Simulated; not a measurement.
```yaml
crystal:
  lattice:
    - [-3.68000, -0.03615, -4.42887]
    - [3.67986, -0.03566, -4.42898]
    - [3.67935, -6.16237, -0.03789]
  atoms:
    - { symbol: Al, position: [0.97511, 0.62938, 0.34569] }
    - { symbol: Sc, position: [0.40960, 0.07576, 0.33382] }
    - { symbol: Sc, position: [0.93415, 0.61956, 0.82145] }
    - { symbol: Sc, position: [0.44092, 0.11277, 0.82144] }
    - { symbol: Sc, position: [0.84454, 0.20682, 0.16768] }
    - { symbol: Sc, position: [0.37459, 0.67679, 0.16768] }
    - { symbol: B, position: [0.75205, 0.19702, 0.55501] }
    - { symbol: B, position: [0.36106, 0.59212, 0.76900] }
    - { symbol: N, position: [0.75359, 0.37537, 0.37818] }
    - { symbol: N, position: [0.16431, 0.87795, 0.28629] }
    - { symbol: N, position: [0.63293, 0.44011, 0.83743] }
    - { symbol: N, position: [0.27740, 0.79565, 0.83735] }
    - { symbol: N, position: [0.11501, 0.44514, 0.17839] }
    - { symbol: N, position: [0.62361, 0.93654, 0.17840] }
    - { symbol: N, position: [0.15287, 0.48930, 0.66360] }
    - { symbol: N, position: [0.66826, 0.00972, 0.65858] }
```

Levels used, each named beside its values: PBE (plane waves to 420 eV, PAW); HSE06 (plane waves to 420 eV, PAW). Geometries and values that name no level are of the first. Scalar-relativistic, without spin–orbit coupling; PBE gaps are too small against experiment. Its k-point mesh 5×5×4, Fermi–Dirac width 0.01 eV. HSE06 ran on meshes of its own (3×3×3); its edges and gaps are taken over the mesh and over extra points off it, mostly where PBE has its edges.

Give the composition and order of this alloy cell, and its volume, bond lengths and gap.

A 16-atom cell of (Al,Sc,B)N started in the wurtzite structure, site fractions Al 0.125, Sc 0.625, B 0.250, short-range order -0.18 in the first shell of the mixed sites (0 is random, a negative value favours unlike neighbours), space group Cm at the end. Relaxation took it out of wurtzite's fourfold coordination: one B atom keeps two N neighbours and the other three, while Al has five.
| Quantity | Value |
|---|---|
| volume per atom | 12.55 Å³ |
| N–Sc bonds | 2.198 Å on average, from 1.988 to 2.868 (25) |
| Al–N bonds | 2.047 Å on average, from 1.968 to 2.113 (5) |
| B–N bonds | 1.435 Å on average, from 1.341 to 1.531 (5) |
| PBE gap over the mesh and a search of the zone | 2.07 eV |
| HSE06 gap (3×3×3 mesh) | 3.24 eV |
